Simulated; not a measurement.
**Element substitutions in Ta**

Start from Ta in the bcc (W type) structure (space group Im-3m, No. 229).

```yaml
crystal:
  lattice:
    - [-1.64096, 1.64096, 1.64096]
    - [1.64096, -1.64096, 1.64096]
    - [1.64096, 1.64096, -1.64096]
  atoms:
    - { symbol: Ta, position: [0.00000, 0.00000, 0.00000] }
```

Each row replaces one element on all its sites; cell and atoms are relaxed.

Levels (PAW, earlier PAW set): PBEsol (420 eV, no spin-orbit coupling); r2SCAN (500 eV, no spin-orbit coupling); PBEsol+SOC (420 eV, with spin-orbit coupling).

Pressures by level, all at the geometries relaxed with PBEsol:

```json
[
 {"case": "base", "PBEsol": "0.0 GPa", "r2SCAN": "4.5 GPa", "PBEsol+SOC": "-0.1 GPa"},
 {"case": "Ta → Zr", "PBEsol": "0.0 GPa", "r2SCAN": "[?]", "PBEsol+SOC": "0.0 GPa"},
 {"case": "Ta → Y", "PBEsol": "0.0 GPa", "r2SCAN": "[?]", "PBEsol+SOC": "0.0 GPa"}
]
```

Question: Some entries are withheld; estimate them.

Answer: 
- Ta → Zr, r2SCAN: 4.8 GPa
- Ta → Y, r2SCAN: 3.0 GPa

Single points use the geometry relaxed with PBEsol. Their cutoffs differ, which shifts pressures a little. Differences between runs with and without spin-orbit coupling are approximate. Whether these cells are dynamically stable was not tested. Bcc is the high-temperature phase of Y, which is hcp at room temperature. The runs without spin-orbit coupling are not spin-polarised. This is not the structure that Zr has at room temperature and ambient pressure.
